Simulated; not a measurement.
## Element substitutions in NbP

The reference is NbP (space group I4_1md, No. 109; a = 3.320 Å, c = 11.288 Å).

Each row replaces one element on all its sites; cell and atoms are relaxed.

Computed with PBEsol, no spin-orbit coupling.

| case | shortest interatomic distance | density | space group |
|---|---|---|---|
| base | 2.518 Å | 6.61 g/cm³ | I4_1md (No. 109) |
| P → Pd | 2.804 Å | 10.38 g/cm³ | I4_1/amd (No. 141) |
| P → Au | ___ | 14.04 g/cm³ | ___ |
| P → C | ___ | 7.70 g/cm³ | I4_1md (No. 109) |
| P → Ru | 2.600 Å | ___ | I4_1md (No. 109) |

Complete the table.


- P → Au, shortest interatomic distance: 2.863 Å
- P → Au, space group: I4_1/amd (No. 141)
- P → C, shortest interatomic distance: 2.223 Å
- P → Ru, density: 9.67 g/cm³

A substituted structure can be a hypothetical phase: it was relaxed in the symmetry of its start and not tested for stability. Run without spin polarisation: NbPd, NbAu, NbC and NbRu. NbP itself is a known compound in this structure type (that of NbAs). NbPd, NbAu and NbRu changed shape or symmetry markedly on relaxing and may have left the parent's structure type.
